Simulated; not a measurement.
Base system: HfC in the rock salt structure (space group Fm-3m, No. 225; a = 4.6514 Å; relaxed with 0.1 eV smearing). Axes: x, y, z lie along the cube axes.

Method: PBE, PAW, cutoff 420 eV, no spin-orbit coupling.

Before the change:

- Shortest interatomic distance: 2.326 Å

One thing is altered: biaxial strain −1.62 %, plane normal [111] (Cartesian); in-plane vectors clamped, the third vector and the atoms free.

Question: How does this affect the energy relative to the base?

Answer: The energy rises by 11 meV/atom.

Question: Estimate the effect on the shortest interatomic distance.

Answer: The shortest interatomic distance decreases by 0.019 Å to 2.307 Å.

Question: How does this affect the in-plane stress?

Answer: The mean in-plane stress (compression positive) is +8.9 GPa.

Whether these cells are dynamically stable was not tested. The final runs are not spin-polarised.
